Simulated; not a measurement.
This input is the reference run, HgSe in the zinc blende structure (space group F-43m, No. 216), computed with plane-wave PAW DFT at the r2SCAN level (500 eV), no SOC:

Input:
```yaml
crystal:
  lattice:
    - [0, 3.0917424444, 3.0917424444]
    - [3.0917424444, 0, 3.0917424444]
    - [3.0917424444, 3.0917424444, 0]
  atoms:
    - { symbol: Se, position: [0.25, 0.25, 0.25] }
    - { symbol: Hg, position: [0, 0, 0] }
basis: { ecutwfc: 500, ecutrho_ratio: 4, xc_grid: 4, fft_grid_basis: typed }
kpoints: { mp_grid: { grid: [9, 9, 9] } }
hamiltonian:
  xc: r2scan
  dispersion: none
  pseudopotentials: { kind: paw }
scf: { occupations: { method: fermi_dirac, width: 0.05 }, convergence: { dr2_threshold: 0.0000000002 } }
output: { forces: true, stress: true }
```

### Question
Write the input for this change: every lattice vector is shortened by 1.18 %; the atoms relax in the strained cell.

### Answer
Input:
```yaml
crystal:
  lattice:
    - [0, 3.0552598836, 3.0552598836]
    - [3.0552598836, 0, 3.0552598836]
    - [3.0552598836, 3.0552598836, 0]
  atoms:
    - { symbol: Se, position: [0.25, 0.25, 0.25] }
    - { symbol: Hg, position: [0, 0, 0] }
basis: { ecutwfc: 500, ecutrho_ratio: 4, xc_grid: 4, fft_grid_basis: typed }
kpoints: { mp_grid: { grid: [9, 9, 9] } }
hamiltonian:
  xc: r2scan
  dispersion: none
  pseudopotentials: { kind: paw }
scf: { occupations: { method: fermi_dirac, width: 0.05 }, convergence: { dr2_threshold: 0.0000000002 } }
relax: { f_tol: 0.005, max_steps: 50 }
output: { forces: true, stress: true }
checkpoint: { write: state.ck, write_every: 1000 }
```
This is the input that was run.

Stability against distortions was not tested. The final runs are not spin-polarised.
